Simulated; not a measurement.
Substrate model: alpha-Al2O3(0001), fully hydroxylated, (sqrt3 x sqrt3)R30 cell, 3 oxygen layers, lowest OH layer fixed; cell 8.3 x 8.3 Å at 120°; about 4 Å thick over the host's atoms, 18 atoms held. All values below come from PBE-D3(BJ) (plane waves to 420 eV, PAW). Sampling: 1x1x1 k points. The slab states were run without spin polarisation. No spin-orbit coupling. Slab thickness, cell and mesh are as stated and are not converged limits. All energies are electronic energies at 0 K, without vibrations. Each state was relaxed from one prepared geometry.

End state of this step: H2O attacks the fragment of SnMe4 (once exchanged) and alkane forms. Atoms near the product:

| atom | x (Å) | y (Å) | z (Å) |
|---|---|---|---|
| O(1) | -1.700 | 2.809 | 6.206 |
| O(2) | -4.096 | -1.291 | 6.195 |
| O(5) | -1.582 | 0.030 | 6.139 |
| O(6) | -1.594 | -2.879 | 6.211 |
| O(7) | -4.024 | 1.327 | 6.159 |
| Al(9) | -2.407 | 1.398 | 5.289 |
| H(48) | 0.775 | 1.015 | 7.083 |
| H(49) | -0.722 | 2.772 | 6.195 |
| H(50) | -3.118 | -1.282 | 6.200 |
| H(52) | -5.902 | 0.267 | 7.033 |
| H(53) | -1.380 | 0.080 | 7.079 |
| H(54) | -1.411 | -3.408 | 7.000 |
| Sn(a0) | -3.836 | -4.092 | 8.214 |
| C(a1) | -5.166 | -2.672 | 9.132 |
| H(a2) | -6.136 | -3.146 | 9.317 |
| H(a3) | -4.737 | -2.372 | 10.095 |
| H(a4) | -5.273 | -1.789 | 8.496 |
| C(a5) | -1.920 | -4.197 | 9.186 |
| H(a6) | -2.096 | -4.582 | 10.197 |
| H(a7) | -1.257 | -4.873 | 8.643 |
| H(a8) | -1.477 | -3.198 | 9.257 |
| C(a13) | -2.622 | 0.069 | 9.464 |
| H(a14) | -2.167 | -0.712 | 10.084 |
| H(a15) | -3.434 | 0.558 | 10.013 |
| H(a16) | -3.031 | -0.367 | 8.547 |
| O(b0) | -4.901 | -5.788 | 8.470 |
| H(b1) | -1.868 | 0.824 | 9.214 |
| H(b2) | -4.455 | -6.458 | 7.899 |

Question: What energy does it take to move CH4 into the gas, one a cell, with the surface relaxed behind it, and what are its closest contacts before it leaves?

Answer: 0.24 eV. Its closest contacts to the rest of the cell: H(a16)...H(53) 2.25 Å, H(b1)...H(53) 2.31 Å, H(a16)...H(50) 2.52 Å.

Here SnMe4 is tetramethyltin.
